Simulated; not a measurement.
# A short convergence ladder for Mn₃Ge (Pm-3m, 4 atoms in the cell)

```yaml
crystal:
  lattice:
    - [3.64055, 0.00000, 0.00000]
    - [0.00000, 3.64055, 0.00000]
    - [0.00000, 0.00000, 3.64055]
  atoms:
    - { symbol: Mn, position: [0.00000, 0.50000, 0.50000], spin: 4.0 }
    - { symbol: Mn, position: [0.50000, 0.00000, 0.50000], spin: 4.0 }
    - { symbol: Mn, position: [0.50000, 0.50000, 0.00000], spin: 4.0 }
    - { symbol: Ge, position: [0.00000, 0.00000, 0.00000] }
```
(The spins are starting values, not results.)

Base method: LDA (PW92), default PAW files made with PBE (plane waves).

Base settings: basis.ecutwfc = 420 eV; kpoints.mp_grid.grid = 9 9 9; hamiltonian.xc = lda; hamiltonian.pseudopotentials = {kind: paw} (the program's default PAW files); magnetization.spin_polarized = true; scf.occupations.method = fermi_dirac; scf.occupations.width = 0.1 eV.

Core times come from one kind of shared machine, to one figure; runs under 30 s give none.

**The force threshold of a relaxation**

On Mn3Ge (P4mm, 4 atoms in the cell): one atom moved by 0.15 angstrom.

In this ladder: relax = atoms.

The mesh stays at the base's, so the ladder's end is converged at best in this setting alone.

Only quantities that move along the ladder and can be compared are tabulated.

| relax.f_tol | largest force left (eV/Å) | relaxation steps | core time / last (rough) |
|---|---|---|---|
| 0.2 eV/Å | 0.0158 | 3 | 0.6 |
| 0.1 eV/Å | 0.0157 | 4 | 0.7 |
| 0.05 eV/Å | 0.0155 | 4 | 0.7 |
| 0.03 eV/Å | 0.0154 | 4 | 0.8 |
| 0.02 eV/Å | 0.0153 | 4 | 0.8 |
| 0.01 eV/Å | 0.0002 | 5 | 1.0 |
| 0.005 eV/Å | 0.0002 | 5 | 1 |
| 0.002 eV/Å | 0.0001 | 6 | 0.9 |
| 0.001 eV/Å | 0.0001 | 6 | 1 |

Coarsest relax.f_tol that holds the largest force left within 0.01 eV/Å of the last step, with all finer ones: 0.01 eV/Å; the step before is off by 0.015 eV/Å.

On the base run: the starting cell comes from a database of computed structures (which also holds hypothetical and non-ambient phases and stackings), without a prior relaxation at this level. Its lattice was rescaled by up to half a per cent. The magnetic order is the one reached from the typed start; others were not searched systematically. The program warned that, by what it read of turns of the moments, another magnetic order lies lower. In the base run, with a pressure of about -15 GPa the cell is away from its equilibrium volume at this level.

Keys are those of the program.
